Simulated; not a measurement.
Step 2 of the relaxation of Pb on the Ge site in germanium, charge 0: positions (Å) and forces (eV/Å). These are PBE, PAW (plane waves to 420 eV) values and carry that method's errors. 2×2×2 shifted k-points, no spin polarisation. The relaxation began from host sites, with small random moves.

```
64
Lattice="11.5200 0.0000 0.0000 0.0000 11.5200 0.0000 0.0000 0.0000 11.5200" Properties=species:S:1:pos:R:3:forces:R:3 pbc="T T T"
Pb    -0.0186    -0.0218     0.0269    0.0249    0.0966   -0.0966
Ge     0.0036     2.8917     2.8871    0.0567    0.0450    0.0812
Ge     1.5410     1.5110     1.5251    0.0102    0.1406    0.0723
Ge     1.4432     4.3211     4.3212   -0.1090    0.0777    0.0568
Ge     2.9025    -0.0093     2.9026    0.0823    0.0252    0.0575
Ge     2.8967     2.8960    -0.0077    0.0566    0.0774    0.0743
Ge     4.3240     1.4408     4.3250    0.0940   -0.0762    0.0615
Ge     4.3218     4.3265     1.4445    0.0635    0.0269   -0.1196
Ge    -0.0069     0.0025     5.7612    0.0038   -0.0186   -0.0090
Ge     0.0063     2.9043     8.6194   -0.0171    0.0666   -0.0924
Ge     1.4378     1.4432     7.1941   -0.0125   -0.0180    0.0074
Ge     1.4438     4.3249    10.0726   -0.0157    0.0028    0.0472
Ge     2.8933     0.0105     8.6234    0.0667   -0.0560   -0.0613
Ge     2.8805     2.8792     5.7561    0.0022    0.0139   -0.0047
Ge     4.3238     1.4446    10.0789    0.0028   -0.0454    0.0130
Ge     4.3205     4.3169     7.1958   -0.0030    0.0090   -0.0007
Ge     0.0006     5.7583    -0.0023    0.0164    0.0028    0.0148
Ge     0.0027     8.6217     2.8923   -0.0765   -0.0650    0.0615
Ge     1.4455     7.1955     1.4397   -0.0495    0.0022   -0.0261
Ge     1.4354    10.0817     4.3220   -0.0139   -0.0020    0.0176
Ge     2.8833     5.7592     2.8831   -0.0017    0.0078    0.0204
Ge     2.8913     8.6256    -0.0016    0.0661   -0.0299   -0.0665
Ge     4.3204     7.2050     4.3205   -0.0056   -0.0072   -0.0193
Ge     4.3259    10.0754     1.4411   -0.0380    0.0141   -0.0345
Ge    -0.0010     5.7600     5.7545    0.0073   -0.0098    0.0019
Ge    -0.0055     8.6181     8.6206    0.0531   -0.0512   -0.0813
Ge     1.4431     7.1917     7.1924   -0.0946   -0.0547   -0.0637
Ge     1.5141    10.0026     9.9870    0.1224   -0.1271   -0.0358
Ge     2.8860     5.7597     8.6343   -0.0071    0.0141   -0.0101
Ge     2.8815     8.6404     5.7613   -0.0242    0.0126    0.0091
Ge     4.3209     7.1945    10.0775    0.0839   -0.0567    0.1031
Ge     4.3222    10.0788     7.2012    0.0520    0.0915   -0.0818
Ge     5.7594    -0.0026    -0.0004   -0.0039    0.0227   -0.0029
Ge     5.7583     2.8825     2.8800   -0.0137   -0.0161    0.0027
Ge     7.1976     1.4400     1.4385   -0.0032   -0.0056   -0.0075
Ge     7.1962     4.3224     4.3186    0.0255   -0.0185    0.0133
Ge     8.6202     0.0049     2.9018   -0.0824   -0.0600    0.0413
Ge     8.6213     2.9022     0.0022   -0.0468    0.0463   -0.0375
Ge    10.0778     1.4457     4.3202    0.0401   -0.0147   -0.0024
Ge    10.0811     4.3217     1.4407    0.0082    0.0042   -0.0198
Ge     5.7570    -0.0016     5.7612    0.0101   -0.0032    0.0206
Ge     5.7593     2.8813     8.6362    0.0354    0.0178    0.0085
Ge     7.1939     1.4385     7.1998   -0.0421   -0.0900   -0.0832
Ge     7.1956     4.3263    10.0767   -0.0797    0.0673    0.0620
Ge     8.6310     0.0037     8.6313   -0.0392    0.0662   -0.0618
Ge     8.6357     2.8812     5.7627   -0.0302    0.0075   -0.0082
Ge    10.0108     1.5432     9.9994   -0.1454   -0.0411   -0.0513
Ge    10.0781     4.3254     7.1912    0.0719    0.0811   -0.0523
Ge     5.7578     5.7571    -0.0005   -0.0217    0.0080   -0.0085
Ge     5.7643     8.6406     2.8809   -0.0008   -0.0333    0.0086
Ge     7.1908     7.1904     1.4424   -0.0753   -0.0767   -0.0835
Ge     7.1944    10.0759     4.3272   -0.0755    0.1295    0.0588
Ge     8.6378     5.7601     2.8802    0.0099    0.0049    0.0116
Ge     8.6070     8.6121    -0.0120   -0.0686   -0.0966    0.0048
Ge    10.0742     7.1974     4.3234    0.1172   -0.0718    0.0495
Ge     9.9585     9.9684     1.5259   -0.0027   -0.0469    0.2038
Ge     5.7579     5.7631     5.7583   -0.0056   -0.0207   -0.0041
Ge     5.7575     8.6359     8.6386   -0.0009    0.0137   -0.0013
Ge     7.1975     7.2010     7.1955    0.0138    0.0130    0.0192
Ge     7.1974    10.0820    10.0762   -0.0194    0.0127   -0.0049
Ge     8.6374     5.7624     8.6348   -0.0026   -0.0374   -0.0078
Ge     8.6376     8.6404     5.7571   -0.0159   -0.0270    0.0040
Ge    10.0787     7.1945    10.0784    0.0124    0.0069    0.0114
Ge    10.0739    10.0756     7.1980    0.0345    0.0493    0.0205
```

The cell's energy here lies 0.036 eV above the relaxed end, reached after 4 steps.
